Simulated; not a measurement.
System: LiAlO2 (R-3m, No. 166, 4 atoms in the cell; start mp-8001; another space group than a measured phase of this formula). Method: r²SCAN-D4 (plane waves, PAW).

Numerical settings: plane-wave cutoff 500 eV, 16×16×16 k mesh, gaussian smearing 0.02 eV, scalar-relativistic PAW data made under PBE.

Cell (relaxed at this level):

```cif
data_Al3Li3O6
_chemical_formula_sum 'Li3 Al3 O6'
_space_group_name_H-M_alt 'R-3m :H'
_space_group_IT_number 166
_space_group_name_Hall '-R 3 2"'
_cell_length_a 2.79009
_cell_length_b 2.79009
_cell_length_c 14.09100
_cell_angle_alpha 90.000
_cell_angle_beta 90.000
_cell_angle_gamma 120.000
loop_
_atom_site_label
_atom_site_type_symbol
_atom_site_symmetry_multiplicity
_atom_site_Wyckoff_symbol
_atom_site_fract_x
_atom_site_fract_y
_atom_site_fract_z
_atom_site_occupancy
Li1 Li 3 a 0.00000 0.00000 0.00000 1
Al1 Al 3 b 0.00000 0.00000 0.50000 1
O1 O 6 c 0.00000 0.00000 0.23878 1
```
(The calculation used a cell of 4 atoms; values per cell refer to that cell.)

### Question
Give the computed band gap.

### Answer

- band gap = 7.58 eV (on the SCF k mesh)

Note: the relaxation could not lower the start's symmetry, so the cell can be a saddle point above a distorted one.

Computed values are for the static lattice.

The result took around 100 core-seconds (rough).

A start named mp-… is a Materials Project structure, which need not be a measured phase.
